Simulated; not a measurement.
## ZnS, response to strain

Take ZnS in the wurtzite structure (space group P6_3mc, No. 186; a = 3.8451 Å, c = 6.3057 Å) as the base. Axes: x lies along a and z along c of the hexagonal cell.

Strains are applied to the cell and any free atomic positions relax; under biaxial strain the out-of-plane vector relaxes too.

Levels (PAW, earlier PAW set): PBE (420 eV, no SOC); r2SCAN (500 eV, no SOC).

The base cell above is that of PBE; each level relaxes its own structures.

| case | shift of the gap caused by the change, PBE | shift of the gap caused by the change, r2SCAN |
|---|---|---|
| biaxial strain +2.28 %, plane normal [001], relaxed out of plane | -0.15 eV | -0.15 eV |
| isotropic strain −2.71 % | +0.37 eV | +0.40 eV |
| isotropic strain −2.62 % | +0.36 eV | +0.38 eV |
| isotropic strain −1.24 % | +0.17 eV | +0.18 eV |
| tensor shear ε_yz = −0.98 % | -0.02 eV | -0.02 eV |

The two levels differ by at most about 0.03 eV. They put the cases in the same order.

Whether these cells are dynamically stable was not tested.
